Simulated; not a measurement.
# Short convergence ladders for a (100) slab of KZnF3 (cut from a parent of space group no. 221; 10 atoms in the cell)

```yaml
crystal:
  lattice:
    - [4.06215, 0.00000, 0.00000]
    - [0.00000, 4.06215, 0.00000]
    - [0.00000, 0.00000, 20.09329]
  atoms:
    - { symbol: K, position: [0.00000, 0.00000, 0.44946] }
    - { symbol: Zn, position: [0.50000, 0.50000, 0.34837] }
    - { symbol: F, position: [0.00000, 0.50000, 0.34837] }
    - { symbol: F, position: [0.50000, 0.50000, 0.44946] }
    - { symbol: F, position: [0.50000, 0.00000, 0.34837] }
    - { symbol: K, position: [0.00000, 0.00000, 0.65163] }
    - { symbol: Zn, position: [0.50000, 0.50000, 0.55054] }
    - { symbol: F, position: [0.00000, 0.50000, 0.55054] }
    - { symbol: F, position: [0.50000, 0.50000, 0.65163] }
    - { symbol: F, position: [0.50000, 0.00000, 0.55054] }
```

Base method: PBE (plane waves, PAW).

Base settings: basis.ecutwfc = 420 eV; kpoints.mp_grid.grid = 6 6 1; hamiltonian.xc = pbe; hamiltonian.pseudopotentials = {kind: paw} (the program's default PAW files); scf.occupations.method = fermi_dirac; scf.occupations.width = 0.01 eV.

The count of work is k-points × plane waves × bands × iterations; it is no time. 

**The vacuum with a dipole correction**

In this ladder: efield.axis = 3; efield.dipole_correction = true.

The mesh stays at the base's, so the ladder's end is converged at best in this setting alone.

Only quantities that move along the ladder and can be compared are tabulated.

| vacuum between outermost atoms (Å) | gap on the mesh (eV) | count of work / last |
|---|---|---|
| 6.0 | 3.033 | 0.47 |
| 8.0 | 3.130 | 0.54 |
| 10.0 | 3.153 | 0.61 |
| 14.0 | 3.158 | 0.77 |
| 20.0 | 3.159 | 1.0 |

Smallest vacuum between outermost atoms (Å) that holds the gap on the mesh within 0.05 eV of the last step, with all finer ones: 8.0; the step before is off by 0.13 eV.

**The plane-wave cutoff**

This ladder has 14 Å of vacuum and no dipole correction, though the slab's two faces differ (one ends in ZnF2, the other in KF). Its gaps therefore converge to a value that is too low: at 420 eV the gap is 2.951 eV here and 3.158 eV with the correction.

The mesh stays at the base's, so the ladder's end is converged at best in this setting alone.

Only quantities that move along the ladder and can be compared are tabulated.

| basis.ecutwfc | free energy less the last step's (meV/atom) | largest difference of a force vector from the last step's (eV/Å) | gap on the mesh (eV) | count of work / last |
|---|---|---|---|---|
| 210 eV | 5932.86 | 0.679 | 3.586 | 0.16 |
| 250 eV | 1915.33 | 0.354 | 3.396 | 0.21 |
| 295 eV | 493.10 | 0.085 | 3.021 | 0.24 |
| 355 eV | 61.70 | 0.016 | 2.953 | 0.27 |
| 420 eV | 4.72 | 0.003 | 2.951 | 0.35 |
| 505 eV | 1.19 | 0.001 | 2.954 | 0.47 |
| 630 eV | 0.49 | 0.000 | 2.953 | 0.65 |
| 840 eV | 0.00 | 0.000 | 2.953 | 1.0 |

State of the free energy at the end of the ladder: still drifting one way, by 1.2 meV/atom over the last two steps, so the last step is no safe reference.

Coarsest basis.ecutwfc that holds the gap on the mesh within 0.01 eV of the last step, with all finer ones: 355 eV, at 0.27 of the last step's count of work; the step before is off by 0.067 eV.

Coarsest basis.ecutwfc that holds the forces within 0.005 eV/Å of the last step, with all finer ones: 420 eV, at 0.35 of the last step's count of work; the step before is off by 0.016 eV/Å.

On the base run: the starting cell has typed, rounded lattice constants, without a prior relaxation at this level. The slab is cut from that crystal, and its faces are unrelaxed. Its lattice was rescaled by up to half a per cent. Spin polarisation is off, though cut faces can carry moments; a gap of a slab can lie between surface states.

Keys are those of the program.
